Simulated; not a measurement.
A bare Co wire along [0001], 31 atoms a period, relaxed period 3.932 Å, atoms relaxed at each strain.

```csv
strain,energy (meV a period),axial force (nN)
-0.015,+64.8,-3.56
+0.015,+61.0,+3.27
```

Level of theory: PBE (plane waves to 420 eV, PAW). Mesh 1×1×16. Collinear spin, started with parallel moments, and moments remain. Isolated but for its images some 11 Å away. An idealised model, cut from the bulk lattice. It keeps the symmetry and period of its start, so it need not be a minimum against all distortions. No Hubbard term is applied. Fermi–Dirac width 0.05 eV. Buckling under compression is shut out by symmetry and the short period. Energies are free energies at a Fermi–Dirac width of 0.05 eV, from the unstrained cell.

Largest distance between nuclei across the axis 9.7 Å.

Work out the axial stiffness dF/dε in two ways, and what it means for a modulus.

From the forces: (+3.27 − (-3.56))/0.030 = 228 nN. From the energies: (E₊ + E₋)/(ε² c) = 0.1258 eV/(0.015² × 3.932 Å) = 142.2 eV/Å = 228 nN. The two agree to within 1 %. A modulus needs an area, which is a convention at this size: a disc as wide as the nuclei (9.7 Å) gives 309 GPa, one 2.5 Å wider 195 GPa.
